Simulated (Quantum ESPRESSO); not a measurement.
**Input and output of a self-consistent single point for SrNiF₆ (R-3m, 8 atoms in the cell) (Quantum ESPRESSO)**

Level of theory: PBEsol, PSlibrary ultrasoft (PBE) pseudopotentials (plane waves; Quantum ESPRESSO).

Input as run:

```fortran
&control
 calculation = 'scf',
 outdir = './tmp/',
 pseudo_dir = './',
 verbosity = 'high',
 tprnfor = .true.,
 tstress = .true.,
/
&system
 ibrav = 0,
 nat = 8,
 ntyp = 3,
 ecutwfc = 55,
 ecutrho = 385,
 occupations = 'fixed',
 nbnd = 33,
 input_dft = 'pbesol',
/
&electrons
 conv_thr = 1.0e-11,
 mixing_beta = 0.7,
/
ATOMIC_SPECIES
Sr    87.6200  Sr.pbe-spn-rrkjus_psl.1.0.0.UPF
Ni    58.6934  Ni.pbe-n-rrkjus_psl.1.0.0.UPF
F     18.9984  F.pbe-n-rrkjus_psl.1.0.0.UPF
ATOMIC_POSITIONS alat
Sr    0.0000000000    0.0000000000    0.7099226659
Ni    0.0000000000    0.0000000000    0.0000000000
F     0.0000000000    0.5762479935    0.7156730395
F     0.0000000000   -0.5762479935    0.7041722923
F    -0.4990454013   -0.2881239968    0.7156730395
F     0.4990454013    0.2881239968    0.7041722923
F     0.4990454013   -0.2881239968    0.7156730395
F    -0.4990454013    0.2881239968    0.7041722923
K_POINTS automatic
5 5 5  0 0 0
CELL_PARAMETERS bohr
   6.8615710108     3.9615298702     4.2567743916
  -6.8615710108     3.9615298702     4.2567743916
   0.0000000000    -7.9230597403     4.2567743916
```

The program printed (abridged):

```
     file Ni.pbe-n-rrkjus_psl.1.0.0.UPF: wavefunction(s)  3D renormalized
     file F.pbe-n-rrkjus_psl.1.0.0.UPF: wavefunction(s)  2S renormalized

     Message from routine setup:
     using ibrav=0 with symmetry is DISCOURAGED, use correct ibrav instead
     G-vector sticks info
     --------------------
     sticks:   dense  smooth     PW     G-vecs:    dense   smooth      PW
     Sum        2447    1407    407                88563    38289    6011

     bravais-lattice index     =            0
     lattice parameter (alat)  =       8.9942  a.u.
     unit-cell volume          =     694.2540 (a.u.)^3
     number of atoms/cell      =            8
     number of atomic types    =            3
     number of electrons       =        62.00
     number of Kohn-Sham states=           33
     kinetic-energy cutoff     =      55.0000  Ry
     charge density cutoff     =     385.0000  Ry
     scf convergence threshold =      1.0E-11
     mixing beta               =       0.7000
     number of iterations used =            8  plain     mixing
     Exchange-correlation= PBESOL
                           (   1   4  10   8   0   0   0)

     crystal axes: (cart. coord. in units of alat)
               a(1) = (   0.762891   0.440456   0.473282 )
               a(2) = (  -0.762891   0.440456   0.473282 )
               a(3) = (   0.000000  -0.880911   0.473282 )

     reciprocal axes: (cart. coord. in units 2 pi/alat)
               b(1) = (  0.655401  0.378396  0.704302 )
               b(2) = ( -0.655401  0.378396  0.704302 )
               b(3) = (  0.000000 -0.756792  0.704302 )

     ./Sr.pbe-spn-rrkjus_psl.1.0.0.UPF
     Pseudo is Ultrasoft + core correction, Zval = 10.0
     Using radial grid of 1221 points,  6 beta functions with:
     Q(r) pseudized with 0 coefficients

     ./Ni.pbe-n-rrkjus_psl.1.0.0.UPF
     Pseudo is Ultrasoft + core correction, Zval = 10.0
   [... lines left out ...]

     site n.     atom                  positions (cryst. coord.)
         1        Sr     tau(   1) = (  0.5000000  0.5000000  0.5000000  )
         2        Ni     tau(   2) = (  0.0000000  0.0000000  0.0000000  )
         3        F      tau(   3) = (  0.7221000  0.7221000  0.0679500  )
         4        F      tau(   4) = (  0.2779000  0.2779000  0.9320500  )
         5        F      tau(   5) = (  0.0679500  0.7221000  0.7221000  )
         6        F      tau(   6) = (  0.9320500  0.2779000  0.2779000  )
         7        F      tau(   7) = (  0.7221000  0.0679500  0.7221000  )
         8        F      tau(   8) = (  0.2779000  0.9320500  0.2779000  )

     number of k points=    19
                       cart. coord. in units 2pi/alat
        k(    1) = (   0.0000000   0.0000000   0.0000000), wk =   0.0160000
        k(    2) = (   0.0000000  -0.1513584   0.1408604), wk =   0.0960000
        k(    3) = (   0.0000000  -0.3027169   0.2817208), wk =   0.0960000
   [... 16 lines left out ...]

     Dense  grid:    88563 G-vectors     FFT dimensions: (  60,  60,  60)

     Smooth grid:    38289 G-vectors     FFT dimensions: (  45,  45,  45)

     Initial potential from superposition of free atoms

     starting charge      61.9923, renormalised to      62.0000
     Self-consistent Calculation

     iteration #  1     ecut=    55.00 Ry     beta= 0.70
     Davidson diagonalization with overlap

---- Real-time Memory Report at c_bands before calling an iterative solver
           331 MiB given to the printing process from OS
           106 MiB allocation reported by mallinfo(arena+hblkhd)
------------------
     ethr =  1.00E-02,  avg # of iterations =  2.0

     total energy              =    -460.86171698 Ry
     estimated scf accuracy    <       1.75191320 Ry

     iteration #  2     ecut=    55.00 Ry     beta= 0.70
     Davidson diagonalization with overlap

---- Real-time Memory Report at c_bands before calling an iterative solver
           395 MiB given to the printing process from OS
           136 MiB allocation reported by mallinfo(arena+hblkhd)
------------------
     ethr =  2.83E-03,  avg # of iterations =  4.0

     total energy              =    -460.75210355 Ry
     estimated scf accuracy    <      13.83257119 Ry

     iteration #  3     ecut=    55.00 Ry     beta= 0.70
   [... lines left out ...]
------------------
     ethr =  2.83E-03,  avg # of iterations =  3.3

     total energy              =    -461.99389108 Ry
     estimated scf accuracy    <       0.10879159 Ry

   [... 7 blocks of this kind left out ...]

     iteration # 11     ecut=    55.00 Ry     beta= 0.70
     Davidson diagonalization with overlap

---- Real-time Memory Report at c_bands before calling an iterative solver
           412 MiB given to the printing process from OS
           151 MiB allocation reported by mallinfo(arena+hblkhd)
------------------
     ethr =  2.71E-12,  avg # of iterations =  6.9

     total energy              =    -462.02776170 Ry
     estimated scf accuracy    <          5.2E-10 Ry

     iteration # 12     ecut=    55.00 Ry     beta= 0.70
     Davidson diagonalization with overlap

---- Real-time Memory Report at c_bands before calling an iterative solver
           412 MiB given to the printing process from OS
           151 MiB allocation reported by mallinfo(arena+hblkhd)
------------------
     ethr =  8.37E-13,  avg # of iterations =  1.4
     End of self-consistent calculation

          k = 0.0000 0.0000 0.0000 (  4775 PWs)   bands (ev):

   -28.6330 -18.7354 -17.9076 -17.8201 -17.8201 -17.8105 -17.8105 -10.6363
   -10.6363 -10.5770  -2.4257  -2.1435  -2.1435  -1.0997  -1.0697  -1.0697
    -0.2960  -0.0517  -0.0517   0.8375   0.9425   0.9425   1.5251   1.5251
     1.5941   1.9499   1.9499   2.3071   2.3073   2.3073   2.5393   4.0089
     4.0089

     occupation numbers
     1.0000   1.0000   1.0000   1.0000   1.0000   1.0000   1.0000   1.0000
     1.0000   1.0000   1.0000   1.0000   1.0000   1.0000   1.0000   1.0000
     1.0000   1.0000   1.0000   1.0000   1.0000   1.0000   1.0000   1.0000
     1.0000   1.0000   1.0000   1.0000   1.0000   1.0000   1.0000   0.0000
     0.0000

          k = 0.0000-0.1514 0.1409 (  4794 PWs)   bands (ev):

   -28.6317 -18.7031 -17.9762 -17.8439 -17.8401 -17.7900 -17.7678 -10.6358
   -10.6293 -10.5776  -2.2800  -2.0554  -2.0293  -1.1452  -1.0629  -0.9691
    -0.4444  -0.2473  -0.1389   0.8199   0.9383   1.0074   1.2921   1.6061
     1.6143   1.7267   1.9461   2.2786   2.3279   2.4621   2.4790   4.0970
     4.1780

     occupation numbers
     1.0000   1.0000   1.0000   1.0000   1.0000   1.0000   1.0000   1.0000
     1.0000   1.0000   1.0000   1.0000   1.0000   1.0000   1.0000   1.0000
     1.0000   1.0000   1.0000   1.0000   1.0000   1.0000   1.0000   1.0000
     1.0000   1.0000   1.0000   1.0000   1.0000   1.0000   1.0000   0.0000
     0.0000

   [... 17 blocks of this kind left out ...]

     highest occupied, lowest unoccupied level (ev):     2.7576    4.0089

!    total energy              =    -462.02776170 Ry
     estimated scf accuracy    <          1.9E-12 Ry

     The total energy is the sum of the following terms:
     one-electron contribution =    -197.47746169 Ry
     hartree contribution      =     140.20081900 Ry
     xc contribution           =    -115.56182394 Ry
     ewald contribution        =    -289.18929508 Ry

     convergence has been achieved in  12 iterations

     Forces acting on atoms (cartesian axes, Ry/au):

     atom    1 type  1   force =     0.00000000    0.00000000    0.00000000
     atom    2 type  2   force =     0.00000000    0.00000000   -0.00000000
     atom    3 type  3   force =    -0.00000000    0.01726816    0.00812191
     atom    4 type  3   force =     0.00000000   -0.01726816   -0.00812191
     atom    5 type  3   force =    -0.01495467   -0.00863408    0.00812191
     atom    6 type  3   force =     0.01495467    0.00863408   -0.00812191
     atom    7 type  3   force =     0.01495467   -0.00863408    0.00812191
     atom    8 type  3   force =    -0.01495467    0.00863408   -0.00812191

     Total force =     0.046743     Total SCF correction =     0.000001

          total   stress  (Ry/bohr**3)                   (kbar)     P=      -58.43
  -0.00037589   0.00000000  -0.00000000          -55.30        0.00       -0.00
  -0.00000000  -0.00037589   0.00000000           -0.00      -55.30        0.00
   0.00000000   0.00000000  -0.00043990            0.00        0.00      -64.71

   JOB DONE.
```

The run converged in 12 iterations.

The starting cell comes from a database of computed structures (which also holds hypothetical and non-ambient phases and stackings), without a prior relaxation at this level. Its lattice was rescaled by a random factor within 2.5 % of one. With a pressure of about -6 GPa the cell is away from its equilibrium volume at this level.

Cost on one core of a shared machine: roughly 60 s.
